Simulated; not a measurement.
The (113) surface of silicon, 1 pair of surface atoms bonded, one Cl, on a one-bond Si at depth 0.4 Å (bottom of the slab: built like the top, H on every dangling bond, free)

Computed with PBE (plane waves to 420 eV, PAW).

Set-up: 41 atoms, 16.4 Å thick at the start with caps and adatoms; mesh 4x5x1; 0.025 eV smearing; dipole correction on; 4 atoms held, the rest relaxed; no symmetry held; spin-polarised, ending with about 1.0 μB a cell; orders that need a larger cell were not tried, no spin-orbit, no U. In PBE it lies 0.03 eV a 1x1 cell over the lowest computed structure of the same composition (1 pair of surface atoms bonded, one Cl, on a paired Si at depth 0.0 Å).

```
Quantity                                                                          Value
-----------------------------------------------  --------------------------------------
gap of the slab on its k-mesh                                                   0.24 eV
highest filled level below the top vacuum level                                 5.11 eV
energy released by relaxation                                                   1.58 eV
magnetic moment of the cell                                                     1.00 μB
cost                                             about 50 core-minutes (a rough figure)
```
